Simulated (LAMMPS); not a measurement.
LAMMPS 22 Jul 2025, classical MD, Buckingham with full ionic charges: MgO, 1728 atoms.

| Item | Result |
|---|---|
| task | MD, nve |
| potential | Buckingham with full ionic charges |
| copies of the repeat unit | 6×6×6 |
| shape (slab and sphere leave vacuum in the box) | bulk |
| steps | 200 |
| timestep | 1 fs |
| neighbor skin | 2 Å |
| neigh_modify | every 1 delay 0 check yes |
| thermo | 50 |
| kspace_style | pppm |
| pair cutoff | 9 Å |
| newton | on (default) |
| atom_modify sort (bins of 2 Å where set) | 1000 (default) |
| comm_style | brick (default) |
| box | 25.3 × 25.3 × 25.3 Å |
| start | generated rock salt lattice, warmed in an untimed run |

All runs start from one configuration, warmed at this fixed volume for 1000 steps under a thermostat at 100 K. The reference run has a mean temperature of 98.5 K and a mean pressure of -1.6 GPa.

The reference run has kspace_accuracy = 1e-08, kspace_modify order 7; it is not itself proven converged. Each setting ran once; only counts and results are compared.

Settings tried, all else as in the reference:
- kspace_accuracy = 0.01, kspace_modify order 5 diff ik (default)
- kspace_accuracy = 0.001, kspace_modify order 5 diff ik (default)
- kspace_accuracy = 1e-05, kspace_modify order 5 diff ik (default)
- kspace_accuracy = 0.0001, kspace_modify order 5 diff ik (default)
- kspace_accuracy = 1e-06, kspace_modify order 5 diff ik (default)
- kspace_accuracy = 0.1, kspace_modify order 5 diff ik (default)

Problem. Which settings reproduce the reference to 1.0 meV/atom in energy, 10 meV/Å in forces on 48 atoms (largest component)?

Solution. Within it: kspace_accuracy = 1e-06, kspace_modify order 5 diff ik (default); kspace_accuracy = 1e-05, kspace_modify order 5 diff ik (default); kspace_accuracy = 0.0001, kspace_modify order 5 diff ik (default). Outside: kspace_accuracy = 0.001, kspace_modify order 5 diff ik (default); kspace_accuracy = 0.01, kspace_modify order 5 diff ik (default); kspace_accuracy = 0.1, kspace_modify order 5 diff ik (default).

```csv
setting,k-space grid,energy against the reference,difference in forces on 48 atoms (largest component)
the reference,80×80×80,—,—
"kspace_accuracy = 1e-06, kspace_modify order 5 diff ik (default)",72×72×72,+0.0050 meV/atom,0.015 meV/Å
"kspace_accuracy = 1e-05, kspace_modify order 5 diff ik (default)",40×40×40,+0.056 meV/atom,0.21 meV/Å
"kspace_accuracy = 0.0001, kspace_modify order 5 diff ik (default)",25×25×25,+0.52 meV/atom,1.4 meV/Å
"kspace_accuracy = 0.001, kspace_modify order 5 diff ik (default)",15×15×15,+6.4 meV/atom,12 meV/Å
"kspace_accuracy = 0.01, kspace_modify order 5 diff ik (default)",10×10×10,+45 meV/atom,61 meV/Å
"kspace_accuracy = 0.1, kspace_modify order 5 diff ik (default)",8×8×8,+120 meV/atom,140 meV/Å
```

Total energies are compared; such shifts often cancel in part in energy differences. Energies and forces are those of the first step; by LAMMPS's own estimate the reference reaches a relative force accuracy of 8e-07. The tolerance is a choice made for this comparison.
